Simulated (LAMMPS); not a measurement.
Simulation of Si (diamond structure) with 90 % of Si sites Ge, 1728 atoms, at 880 K and 0 GPa, heated as the crystal.

All values are model results, not measurements: classical MD, pair style tersoff, file SiCGe.tersoff (SiCGe.tersoff-Si(D)-Ge), run in LAMMPS.

```tsv
angle (°)	probability per degree, Ge-Ge-Ge	probability per degree, Ge-Si-Ge	probability per degree, Ge-Ge-Si
85.50	0.0000	0.0000	0.0000
88.50	0.0000	0.0001	0.0001
91.50	0.0001	0.0003	0.0001
94.50	0.0008	0.0010	0.0005
97.50	0.0043	0.0042	0.0027
100.5	0.0157	0.0176	0.0139
103.5	0.0407	0.0430	0.0352
106.5	0.0704	0.0668	0.0628
109.5	0.0842	0.0827	0.0806
112.5	0.0673	0.0650	0.0737
115.5	0.0346	0.0356	0.0434
118.5	0.0119	0.0133	0.0153
121.5	0.0029	0.0028	0.0044
124.5	0.0005	0.0006	0.0006
127.5	0.0000	0.0001	0.0001
130.5	0.0000	0.0001	0.0000
133.5	0.0000	0.0000	0.0000
```

The data show:
- state found: crystal; no diffusion seen in 30 ps
- most common Ge-Ge-Ge angle: in the 3° bin centred on 109.5° (mean of all 109°)
- most common Ge-Si-Ge angle: in the 3° bin centred on 109.5° (mean of all 109°)
- most common Ge-Ge-Si angle: in the 3° bin centred on 109.5° (mean of all 110°)

Caution: the random arrangement on this lattice is imposed, and need not be a phase that exists in equilibrium. Caution: a run this short can hold a crystal over, or a liquid under, the potential's melting point.
